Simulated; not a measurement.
Cell and atoms of liquid or glassy (it is in mid-quench) Si$_{26}$O$_{46}$: The frame is taken from the quench, at a set temperature of 1440 K (the ramp that ends there ran at a mean of 2214 K), run with the CHGNet potential and a short-range wall. O atoms were pushed apart under 1.9 Å during the dynamics, to hinder bonds among them. The volume is set by the preparation, not predicted. It is a model cell: composition and starting density were chosen by hand, and all elements were melted together. Formal charges leave 12 electrons over. The stretch lasted under a few ps.

```
CELL_PARAMETERS angstrom
     10.35140     0.00000     0.00000
      0.00000    10.35140     0.00000
      0.00000     0.00000    10.35140
ATOMIC_POSITIONS crystal
  Si 0.96104 0.65986 0.91125
  Si 0.71394 0.05251 0.94754
  Si 0.37895 0.71670 0.13546
  Si 0.52704 0.23459 0.58390
  Si 0.35195 0.08731 0.75182
  Si 0.48004 0.87455 0.90351
  Si 0.86000 0.67139 0.54771
  Si 0.98517 0.45150 0.65023
  Si 0.44387 0.47338 0.99647
  Si 0.78445 0.28074 0.72967
  Si 0.06743 0.82234 0.63910
  Si 0.76808 0.76149 0.26514
  Si 0.80555 0.04104 0.14112
  Si 0.07924 0.03135 0.83569
  Si 0.00152 0.01787 0.41326
  Si 0.02767 0.27188 0.18814
  Si 0.44157 0.51070 0.49875
  Si 0.31920 0.25252 0.13891
  Si 0.97555 0.52278 0.17702
  Si 0.28453 0.98117 0.25934
  Si 0.65147 0.52778 0.82477
  Si 0.57827 0.73315 0.64495
  Si 0.49362 0.49068 0.24911
  Si 0.15442 0.55776 0.46511
  Si 0.45095 0.96870 0.50238
  Si 0.82500 0.35007 0.30903
  O  0.82288 0.75391 0.41972
  O  0.35750 0.09195 0.16119
  O  0.54085 0.77778 0.79509
  O  0.82763 0.50160 0.22582
  O  0.33342 0.58324 0.05391
  O  0.20736 0.13467 0.77729
  O  0.72391 0.67817 0.61753
  O  0.13526 0.70146 0.53865
  O  0.11468 0.86918 0.77348
  O  0.28133 0.85105 0.17857
  O  0.34267 0.98621 0.62306
  O  0.98620 0.31095 0.33149
  O  0.50114 0.50182 0.85652
  O  0.36802 0.99170 0.88835
  O  0.97735 0.53773 0.79982
  O  0.43533 0.63350 0.24683
  O  0.93237 0.30520 0.69759
  O  0.12333 0.44012 0.57783
  O  0.56760 0.85871 0.55207
  O  0.07089 0.54034 0.32942
  O  0.17485 0.24972 0.15794
  O  0.42475 0.35593 0.55190
  O  0.39387 0.92288 0.35853
  O  0.69032 0.13427 0.07828
  O  0.76388 0.94839 0.26055
  O  0.86845 0.96028 0.00776
  O  0.55438 0.47065 0.38762
  O  0.68222 0.27926 0.61806
  O  0.48056 0.16930 0.72221
  O  0.75771 0.15607 0.84225
  O  0.04557 0.95488 0.55226
  O  0.16349 0.01954 0.36829
  O  0.60212 0.96598 0.93329
  O  0.73878 0.39959 0.83622
  O  0.52320 0.11112 0.48784
  O  0.35813 0.33756 0.00153
  O  0.90538 0.53466 0.54043
  O  0.38250 0.36610 0.23875
  O  0.99266 0.62769 0.06448
  O  0.47830 0.61608 0.60994
  O  0.57671 0.47426 0.11482
  O  0.92279 0.76565 0.66270
  O  0.48370 0.79114 0.04593
  O  0.00386 0.39705 0.09700
  O  0.31089 0.54335 0.43347
  O  0.94446 0.13286 0.18385
```

These are PBE (plane waves to 420 eV, PAW) values and carry that method's errors. Sampling: the zone centre alone; Fermi-Dirac width 0.1 eV; no spin polarisation.

Question: What static pressure (without the ions' kinetic part) does the frame have on this sampling and cutoff?

Answer: 0.77 GPa

Question: What forces act on the atoms?

Answer: 
```csv
atom,Fx,Fy,Fz
Si1,-0.76,0.40,-1.69
Si2,5.71,2.48,-1.79
Si3,-2.19,2.55,-1.97
Si4,0.03,0.87,0.86
Si5,-0.30,-3.24,0.16
Si6,0.60,0.22,1.78
Si7,-2.95,7.55,1.71
Si8,0.84,0.50,3.97
Si9,-1.24,-0.52,2.86
Si10,-2.17,-1.00,6.18
Si11,-0.78,-0.74,-3.80
Si12,0.02,2.67,0.99
Si13,4.17,-0.21,1.72
Si14,1.57,-0.21,-1.09
Si15,1.32,0.17,0.17
Si16,-0.40,-3.07,-0.91
Si17,2.12,-2.86,1.81
Si18,5.65,1.47,-0.17
Si19,1.12,2.10,2.66
Si20,0.13,1.19,1.68
Si21,2.21,1.72,0.27
Si22,0.99,0.23,0.41
Si23,-1.34,-3.21,-2.42
Si24,-0.05,0.33,-0.23
Si25,0.43,-0.91,0.36
Si26,-0.98,0.74,0.78
O27,0.75,-0.17,-2.30
O28,-0.91,1.56,0.71
O29,-0.97,0.11,-0.93
O30,0.11,-1.12,1.61
O31,0.27,0.27,-1.72
O32,-1.82,-0.13,0.49
O33,-3.63,-0.54,0.82
O34,-0.35,0.41,0.56
O35,1.51,2.07,2.75
O36,-0.45,-4.19,-2.36
O37,1.04,-0.05,-0.69
O38,-1.23,1.05,1.26
O39,-1.62,-0.94,0.43
O40,0.85,-1.28,-1.47
O41,0.84,-1.36,-2.05
O42,1.14,1.40,3.08
O43,0.93,0.85,-1.69
O44,0.30,0.83,-0.69
O45,-1.99,1.59,-1.07
O46,-0.12,0.97,-1.54
O47,-3.14,-0.82,0.57
O48,1.58,-0.27,0.79
O49,1.75,1.01,3.10
O50,0.98,-0.05,1.92
O51,0.18,-1.78,-0.38
O52,-4.34,2.50,0.66
O53,0.68,1.36,1.79
O54,-2.10,-0.43,-2.34
O55,-0.24,1.04,0.71
O56,0.97,1.02,-3.13
O57,-0.09,-0.94,1.06
O58,1.14,-0.04,-3.21
O59,-3.03,-2.83,-1.35
O60,0.43,-1.77,-1.39
O61,0.10,0.10,-0.66
O62,0.51,-1.32,0.15
O63,1.20,-5.80,-0.22
O64,0.51,-0.29,0.23
O65,0.49,0.71,1.06
O66,-0.30,-0.58,-0.88
O67,-2.07,0.02,-1.77
O68,0.97,-0.71,-1.39
O69,-0.50,0.66,-1.86
O70,0.32,-2.33,-1.18
O71,-3.14,0.69,-0.29
O72,-1.24,0.30,-1.51
```
(forces in eV/Å)
